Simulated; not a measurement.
The reference is TiSi2 (space group Fddd, No. 70).

```
TiSi2
1.0
    0.00000     4.13243     4.28241
    2.40310     0.00000     4.28241
    2.40310     4.13243     0.00000
Si Ti
4 2
Direct
  0.66301   0.33699   0.66301
  0.33699   0.66301   0.33699
  0.58699   0.91301   0.58699
  0.91301   0.58699   0.91301
  0.00000   0.00000   0.00000
  0.25000   0.25000   0.25000
```

Cartesian axes are those of the cell as printed.

The values are results of PBE (plane waves to 420 eV, PAW, spin-orbit coupling left out), earlier PAW set, not measurements.

Strains are applied to the cell and any free atomic positions relax; under biaxial strain the out-of-plane vector relaxes too.

One change was made to it. Results:

The energy grows by 2.1 meV/atom; the pressure (mean of the normal stresses, compression positive) goes from zero to -1.8 GPa; the shortest interatomic distance grows by 0.003 Å (2.534 Å → 2.537 Å).

**Question.** Which of these changes matches the shifts?
A. tensor shear ε_xy = +0.78 %
B. biaxial strain +3.24 %, plane normal [001], relaxed out of plane
C. biaxial strain +0.90 %, plane normal [001], relaxed out of plane

**Answer.** C, biaxial strain +0.90 %, plane normal [001], relaxed out of plane. For comparison, the pressure in the other runs: tensor shear ε_xy = +0.78 % gives 0.0 GPa; biaxial strain +3.24 %, plane normal [001], relaxed out of plane gives -5.7 GPa.

Without a gap, meshes like the base's 13×13×13 leave anisotropic stresses uncertain by several tenths of a GPa, and small strain energies with them. No phonon test of stability was made. All final runs are without spin polarisation.

The program is a code for electronic structure.
